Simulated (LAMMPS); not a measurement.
Symmetric tilt boundaries about [1-10] in SiC (zinc blende) at 0 K, each the lowest of many starting structures.

Model: classical force field (static), pair style tersoff, file SiC_Erhart-Albe.tersoff; code LAMMPS.

```tsv
rotation (°)	energy	Σ	excess volume	plane
38.9	3.43 J/m²	9	0.93 Å	(114)
70.5	1.48 J/m²	3	0.43 Å	(112)
109	0.000 J/m²	3	0.00 Å	(111)
130	2.30 J/m²	11	0.42 Å	(332)
```

Caution: for some boundaries under three starts reached the lowest energy, so a lower structure may have been missed.

Caution: in zinc blende a boundary also has a polarity, which the axes of the two grains fix.

Caution: the (111) boundary is the coherent twin. Its zero energy comes from the force field's short range: only nearest neighbours interact, and their bonds and angles are the same at the twin as in the crystal.
